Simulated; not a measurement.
The parent structure is Rb in the bcc (W type) structure (space group Im-3m, No. 229; a = 5.575 Å).

The other end (x = 1) is Sr in the bcc (W type) structure (space group Im-3m, No. 229; a model cell): 51.05 Å³/atom, gap zero; this end may not be an ambient phase.

Calculations: PBEsol (plane waves to 420 eV, PAW, no spin-orbit coupling).

Base values:

The volume per atom is 86.64 Å³.

Modification: Sr replaces 50.0 % of the Rb, ordered in a cell of 4 atoms (starting symmetry Cmme) and fully relaxed.

Tabulated Pauling electronegativity and covalent radius: Rb 0.82, 2.20 Å; Sr 0.95, 1.95 Å.

Starting cell:

```
CELL_PARAMETERS angstrom
     -2.58192     2.58192    -2.58192
      2.58192    -2.58192    -2.58192
    -10.32767   -10.32767     0.00000
ATOMIC_POSITIONS crystal
  Rb 0.00000 0.00000 0.00000
  Rb 0.50000 0.50000 0.75000
  Sr 0.00000 0.00000 0.50000
  Sr 0.50000 0.50000 0.25000
```

Problem. What happens to the mixing energy?

Solution. The mixing energy is +0.09 eV/atom (to 0.01 eV only: unlike meshes or grids).

Problem. What does the calculation give for the volume per atom after the change?

Solution. The volume per atom drops by 21.94 Å³ to 64.70 Å³.

Each cell is one ordered arrangement of few atoms, which overstates ordering effects compared with a random alloy. Stability against distortions was not tested. The final runs are not spin-polarised. This is not the structure that Sr has at room temperature and ambient pressure.

The program is a code for electronic structure.
